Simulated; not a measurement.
Consider this model of amorphous carbon (C$_{100}$).

```xyz
100
Lattice="9.6536 0.0000 0.0000 0.0000 9.6536 0.0000 0.0000 0.0000 9.6536" Properties=species:S:1:pos:R:3 pbc="T T T"
C      5.1449     3.3088     4.3699
C      8.4690     1.7165     7.0962
C      4.8532     3.2417     0.2271
C      3.4595     4.1731     2.8449
C      4.8431     9.4996     1.8811
C      1.1224     4.4614     3.1384
C      4.2329     7.4588     6.4085
C      8.2270     8.4925     8.0280
C      1.4165     2.5987     8.9256
C      7.9507     8.9275     5.7692
C      9.4293     0.6447     5.0107
C      8.6169     9.0291     1.8904
C      8.9306     8.4380     6.7491
C      9.5600     4.5671     2.4619
C      6.9774     8.4085     4.8880
C      2.3631     1.7658     5.3689
C      1.9685     6.5240     6.8157
C      2.9527     6.6356     4.5367
C      6.9693     1.0351     1.9372
C      2.4200     5.0674     2.7922
C      6.9388     2.7681     5.7599
C      0.4281     4.7715     7.9738
C      6.8270     7.6989     0.2138
C      0.8901     9.5144     5.3584
C      6.4485     2.3151     1.7383
C      9.2101     5.9589     0.4222
C      1.6061     0.6839     1.5385
C      7.4572     3.3319     1.5601
C      2.9038     7.5545     0.8563
C      9.3065     9.2791     0.4257
C      3.7962     2.5907     7.5587
C      2.6380     2.2504     9.5876
C      7.8383     4.2806     7.3392
C      5.1175     2.3112     1.2385
C      4.2653     8.3903     2.7015
C      6.0605     6.0503     2.2019
C      8.7062     4.5737     8.4126
C      8.9676     1.2250     8.3321
C      5.7290     4.4267     0.2701
C      2.0380     3.6616     6.6969
C      6.9613     1.4823     5.2882
C      1.8024     9.6196     4.0097
C      8.6869     3.3367     2.3374
C      8.2541     0.8337     2.3748
C      5.6221     6.9252     0.1328
C      6.3639     5.1030     5.6195
C      2.7596     1.3825     1.0847
C      2.8268     0.9663     4.1980
C      1.3027     9.4207     2.7219
C      7.1330     4.2999     0.6172
C      0.8774     6.1161     7.8696
C      0.3586     1.7261     9.2402
C      0.6859     7.1716     2.0530
C      2.7976     6.4701     3.1369
C      3.7982     1.5272     3.3237
C      2.9226     7.5369     6.9998
C      5.8216     9.1818     4.5265
C      6.3409     5.8762     4.4742
C      6.9828     5.4201     6.8942
C      0.2450     6.8033     9.0023
C      1.8459     4.5045     5.5018
C      3.5068     7.8141     9.2150
C      1.3057     3.6473     7.8475
C      2.6458     8.3003     8.1567
C      6.2093     9.4916     1.7534
C      8.5801     9.6174     8.8225
C      0.5457     0.7871     0.6152
C      7.3122     7.5809     8.5356
C      5.2179     7.2374     7.3861
C      3.4294     7.3875     2.2258
C      9.5704     5.9265     1.7342
C      4.6771     8.3572     4.0610
C      0.6153     8.8172     6.7400
C      8.2647     5.0050     9.6083
C      5.8464     0.9550     4.6377
C      7.1897     8.2874     1.6455
C      5.7007     5.3057     3.3046
C      1.3929     3.7821     4.3908
C      5.5520     5.7881     0.8856
C      6.9334     7.1469     4.0679
C      1.1900     2.4275     4.6566
C      6.8297     7.1940     2.6485
C      8.9514     2.0243     2.9508
C      4.0396     7.4629     4.9630
C      4.9301     1.9445     4.1479
C      3.8231     2.8158     8.9131
C      0.6578     8.1846     9.4195
C      6.0587     3.7319     5.3362
C      7.9084     3.0032     6.7607
C      2.9265     2.5031     6.5011
C      4.7217     7.3040     8.7449
C      8.1007     0.7675     5.8870
C      2.2039     5.8534     5.5735
C      1.5467     7.5967     0.8802
C      6.6211     6.6765     7.4893
C      0.0836     1.7391     4.1094
C      4.1166     1.2380     1.8012
C      4.7219     4.2869     3.4033
C      0.1943     8.4070     2.5336
C      1.3427     8.7157     8.1261
```

All values below come from PBE-D3(BJ), scalar-relativistic without spin-orbit coupling (plane waves to 420 eV, PAW).

A CHGNet melt-quench gave the starting glass, which DFT then relaxed. The hot cell started wider than the set density and was brought back towards it in steps. It is the lowest in DFT energy of 2 quenches. It is a model cell: composition and starting density were chosen by hand, and all elements were melted together. The geometry includes D3(BJ) dispersion. Its density started from a set value of 2.77 and ended at 2.22 g/cm³. The quench (nominally 820 K/ps over its main leg) was far faster than any real one, so the model tends to hold more defects than a real film. A cell of this size samples the disorder only roughly. The volume was free in the relaxation, at fixed shape. Stress components on the final sampling reach 3.0 GPa. On a 2×2×2 Γ-centred mesh force components of up to 0.29 eV/Å stay, since the relaxation ran on one k-point at (1/4, 1/4, 1/4).

Neighbours within C-C 1.78 Å count as bonded.

Give the coordination numbers, mean bond lengths and angles.


- Mean coordination of C = 3.04 (2 with 2, 92 with 3, 6 with 4)
- Mean C-C bond = 1.456 Å (spread 0.064 Å, 152 counted)
- Bond angle at C = mean 118.1°, spread 9.7°

Which atoms depart from the most common coordination of their element?

C4 has 2 (C20 1.37 Å, C98 1.39 Å); C12 has 4 (C99 1.52 Å, C44 1.58 Å, C76 1.63 Å, C30 1.64 Å); C30 has 4 (C67 1.48 Å, C66 1.49 Å, C87 1.63 Å, C12 1.64 Å); C31 has 2 (C90 1.37 Å, C86 1.37 Å); C76 has 4 (C82 1.53 Å, C65 1.56 Å, C23 1.59 Å, C12 1.63 Å); C87 has 4 (C60 1.50 Å, C94 1.54 Å, C100 1.56 Å, C30 1.63 Å); C92 has 4 (C41 1.47 Å, C10 1.51 Å, C2 1.58 Å, C11 1.60 Å); C97 has 4 (C47 1.54 Å, C34 1.57 Å, C5 1.57 Å, C55 1.58 Å).
